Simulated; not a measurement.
Start from CaS in the rock salt structure (space group Fm-3m, No. 225).

```
CaS
1.0
    0.00000     2.85601     2.85601
    2.85601     0.00000     2.85601
    2.85601     2.85601     0.00000
Ca S
1 1
Direct
  0.00000   0.00000   0.00000
  0.50000   0.50000   0.50000
```

Cartesian axes are those of the cell as printed.

Method: PBE, PAW, cutoff 420 eV, spin-orbit coupling left out.

Now apply this change: the cell is compressed by 1.50 % along z with no lateral relaxation; the atoms relax in the strained cell.

### Question
Predict the stress tensor and what it implies for the stiffness.

### Answer
Stress of the strained cell less that of the base (GPa, compression positive):
```
   0.37    0.00    0.00
   0.00    0.37    0.00
   0.00    0.00    2.03
```

Then −Δσ_ii/ε with ε = -0.0150 gives secant stiffness values (nonlinear terms included at this strain): C33 ≈ 136 GPa, C13 ≈ 24 GPa and C23 ≈ 24 GPa.

No phonon test of stability was made.
